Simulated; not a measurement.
Reference: C (Fd-3m), r2SCAN, rigid bands (plane waves, PAW, scalar-relativistic); axes and stresses refer to this cell.

```
C
1.0
    0.00000     1.77690     1.77690
    1.77690     0.00000     1.77690
    1.77690     1.77690     0.00000
C
2
Direct
  0.00000   0.00000   0.00000
  0.25000   0.25000   0.25000
```

The hole conductivity mass is 0.46 mₑ and the band gap comes out as 4.38 eV. The Seebeck coefficient, n-type 1e19 cm⁻³ comes out as -359 μV/K.

```json
[
 {"Change": "biaxial stress in (001) of -33 GPa (compression positive)", "hole conductivity mass": "0.34 mₑ", "band gap": "3.24 eV", "Seebeck coefficient, n-type 1e19 cm⁻³": "-264 μV/K"},
 {"Change": "biaxial stress in (001) of 11 GPa (compression positive)", "hole conductivity mass": "0.42 mₑ", "band gap": "4.25 eV", "Seebeck coefficient, n-type 1e19 cm⁻³": "-324 μV/K"},
 {"Change": "uniaxial stress along [110] of -11 GPa (compression positive)", "hole conductivity mass": "0.46 mₑ", "band gap": "4.18 eV", "Seebeck coefficient, n-type 1e19 cm⁻³": "…"},
 {"Change": "uniaxial stress along [110] of -55 GPa (compression positive)", "hole conductivity mass": "…", "band gap": "…", "Seebeck coefficient, n-type 1e19 cm⁻³": "-332 μV/K"},
 {"Change": "uniaxial stress along [110] of -77 GPa (compression positive)", "hole conductivity mass": "0.33 mₑ", "band gap": "2.25 eV", "Seebeck coefficient, n-type 1e19 cm⁻³": "-276 μV/K"},
 {"Change": "uniaxial stress along [111] of -11 GPa (compression positive)", "hole conductivity mass": "…", "band gap": "4.34 eV", "Seebeck coefficient, n-type 1e19 cm⁻³": "-360 μV/K"}
]
```

**Question.** Fill in the missing entries.

**Answer.** 
- uniaxial stress along [110] of -11 GPa (compression positive), Seebeck coefficient, n-type 1e19 cm⁻³: -274 μV/K
- uniaxial stress along [110] of -55 GPa (compression positive), hole conductivity mass: 0.35 mₑ
- uniaxial stress along [110] of -55 GPa (compression positive), band gap: 3.08 eV
- uniaxial stress along [111] of -11 GPa (compression positive), hole conductivity mass: 0.46 mₑ

Masses are for dilute carriers at 300 K, harmonic means over directions unless an axis is named. Seebeck coefficients are for the stated density at 300 K, with one relaxation time for all states and whether or not that doping can be reached. Spin-orbit coupling is left out unless a row names it. Stresses and pressures are the targets of the relaxation.  The structure type is held under load, also where the real crystal would transform.
